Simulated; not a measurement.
Candidates (primitive cells; geometry: cell and atoms relaxed with PBEsol):
A. RbCaH3 (Pm-3m), a = 4.472 Å, b = 4.472 Å, c = 4.472 Å, α = 90.00°, β = 90.00°, γ = 90.00°
B. Ca₃PN (Pm-3m), a = b = c = 4.6627 Å, α = β = γ = 90.00°
C. KTaO3 (Pm-3m), a = b = c = 3.985 Å, α = β = γ = 90.00°

Question: Put the candidates in order of band gap, highest first, for r2SCAN, rigid bands.

Answer: A (3.75 eV), C (2.64 eV), B (1.10 eV)

Spin-orbit coupling is left out.

Formula and space group known from diffraction (Crystallography Open Database), not checked to be the room-temperature form: Ca3PN (Pm-3m), RbCaH3 (Pm-3m). The missing spin-orbit coupling matters most for KTaO3 (Pm-3m).
